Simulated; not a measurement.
zinc-blende BAs: the defect B_As

The numbers are results of PBE, PAW (plane waves to 420 eV), not measurements. The supercell holds 64 host sites (2×2×2 repeats of the unit cell), with a 2×2×2 shifted k-point sampling for the final energies. Site at the start: the As site. Charged cells carry a point-charge image correction with potential alignment at far atoms. Dielectric constants: PBE linear response of the host. Host gap at this level: 1.20 eV. A cell of this size leaves errors of a few tenths of an eV. PBE underestimates the host's gap, which shifts levels and can delocalise carriers. Spin–orbit coupling is left out. Each state is the lowest found from its start.

| charge | moment (μB) | largest move off a lattice site (Å) | image correction with alignment (eV) |
|---|---|---|---|
| +1* | quenched | 0.26 | – |
| 0* | not spin-polarised | 0.26 | – |
| −1* | fractional | 0.26 | – |
| −2 | not spin-polarised | 0.26 | 1.27 |

* At this level the carrier isn't localised at the defect: at charge +1 holes occupy the valence band; at charge 0 holes occupy the valence band; at charge −1 holes occupy the valence band. Such a state is shallow or no state of the defect, and this cell gives it no level.

Starting moments that weren't kept: charge +1 began with 1 μB and ended with 0.0; charge −1 began with 1 μB and ended with 0.5.

Flagged in the runs: a doubtful potential alignment.
